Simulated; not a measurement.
Pressure series in SnS

Consider SnS in the rock salt structure (space group Fm-3m, No. 225; a model cell).

```
SnS
1.0
    0.00000     2.92437     2.92437
    2.92437     0.00000     2.92437
    2.92437     2.92437     0.00000
Sn S
1 1
Cartesian
  2.92437   2.92437   2.92437
  0.00000   0.00000   0.00000
```

Cell and atoms are relaxed at each pressure.

Levels (PAW): PBE (420 eV, no SOC); PBEsol (420 eV, spin-orbit coupling left out).

The base cell above is that of PBE; each level relaxes its own structures.

```
case              lattice parameter a, PBE  lattice parameter a, PBEsol
----------------  ------------------------  ---------------------------
pressure −2 GPa                    5.928 Å                      5.813 Å
pressure −1 GPa                    5.887 Å                      5.777 Å
pressure 0.3 GPa                   5.838 Å                      5.734 Å
pressure 0.7 GPa                   5.824 Å                      5.722 Å
pressure 1.5 GPa                   5.798 Å                      5.699 Å
pressure 3 GPa                     5.752 Å                      5.657 Å
pressure 5 GPa                     5.697 Å                      5.608 Å
pressure 7.5 GPa                   5.636 Å                      5.552 Å
pressure 10 GPa                    5.582 Å                      5.503 Å
```

PBE lies above PBEsol in every row, by 0.078 Å to 0.115 Å. They put the cases in the same order.

Load acts through the strain it causes; cell and atoms are relaxed under it. Stability against distortions was not tested. No other phases were tried under pressure. The base started in P3_121 and relaxed to Fm-3m at this level. The final runs are not spin-polarised.
